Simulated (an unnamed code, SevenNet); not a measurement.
For GaS (P6₃/mmc, No. 194; start mp-556742), the machine-learned potential SevenNet-0 (trained on PBE and PBE+U data) gives:

lattice constant a: 3.635 Å
lattice parameter c: 17.404 Å

Task: What does PBE in the unnamed code (plane waves, PAW) give for the same quantities?

Result: 
- lattice constant a: 3.629 Å (falls by 0.2 %)
- lattice parameter c: 17.823 Å (rises by 2.4 %)

Changes are worked out from the printed values.

Unless a cell is named, each level is at its own relaxed cell (SevenNet-0 24.89, PBE 25.42 Å³/atom).

Caveats: GaS is layered, and c depends on the weak van der Waals attraction between layers. PBE was run without a dispersion correction and lacks most of this attraction, so its c is not a guide to the real spacing. In this cell the Ga atoms of neighbouring layers line up along c, a different stacking from that of ordinary β-GaS, which has the same space group. The relaxation could not lower the start's symmetry, so the cell can be a saddle point above a distorted one (SevenNet-0, PBE). The unnamed code's density-functional and Hartree–Fock values are scalar-relativistic unless marked +SOC, with PAW data made under PBE.

A start named mp-… is a Materials Project structure, which can be a computed phase never made.

The unnamed code is a first-principles code.
